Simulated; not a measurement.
# A computed series for Cu: response to strain

Take Cu in the fcc (Cu type) structure (space group Fm-3m, No. 225; relaxed with 0.1 eV smearing) as the base.

```
CELL_PARAMETERS angstrom
      0.00000     1.81494     1.81494
      1.81494     0.00000     1.81494
      1.81494     1.81494     0.00000
ATOMIC_POSITIONS crystal
  Cu 0.00000 0.00000 0.00000
```

Cartesian axes are those of the cell as printed.

Strains are applied to the cell and any free atomic positions relax; under biaxial strain the out-of-plane vector relaxes too.

Calculations: PBE (PAW; 420 eV plane waves; scalar-relativistic without spin-orbit coupling).

| biaxial strain, plane normal [111], relaxed out of plane (%) | out-of-plane strain (%) |
|---|---|
| -2.5 | 1.80 |
| -2.08 | 1.50 |
| -1.67 | ? |
| -1.25 | 0.90 |
| -0.83 | 0.60 |
| -0.42 | 0.31 |
| 0 | 0.00 |

Question: Fit ε⊥ = −νε + γε² (strains in %) to the rows shown and predict the withheld row.

Answer: Least squares on the printed values gives ν = 0.73 (the biaxial Poisson response) and γ = -0.002 (largest residual 0.01 %); this predicts 1.21 %, and the run gives 1.21 %, in agreement.

Whether these cells are dynamically stable was not tested. The final runs are not spin-polarised.
